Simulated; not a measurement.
Functionals compared on O on monolayer 1H MoS2, one in a 3x3 cell, started at the site 'top S', in the program (plane waves, PAW). The structure was relaxed with PBE; the other rows are single points on it, each with its references at the same level. Cutoff 420 eV (500 eV for r2SCAN). The points keep PBE's geometry, so relaxation under the other functionals is left out.

Set-up: 28 atoms; mesh 2x2x1; 0.01 eV smearing; dipole correction on; 1 atoms held, the rest relaxed; held to the part of the start's symmetry that mesh and held atoms allow; spin-polarised, no spin-orbit, no U, no dispersion correction. The starting moment vanished. At the end it is bonded to S. In PBE it is, or lies within 0.03 eV of, the lowest of the starts that converged. These notes are the PBE run's. r2SCAN: The program's check for a lower electronic state was not made. Adsorption energies are against ½ O2(g). A negative adsorption energy means that the adsorbate is more stable on the surface than in its reference.

```csv
functional,adsorption energy (eV),magnetic moment of the cell (μB),rough cost of the single point
PBE,-0.48,0.00,–
RPBE,?,0.00,roughly 2.5 core-minutes
r2SCAN,-0.50,0.00,around 5 core-minutes (rough)
```

**Question.** Fill in the missing entries.

**Answer.** 
- RPBE, adsorption energy (eV): -0.30

The program is a quantum-chemistry and plane-wave code.
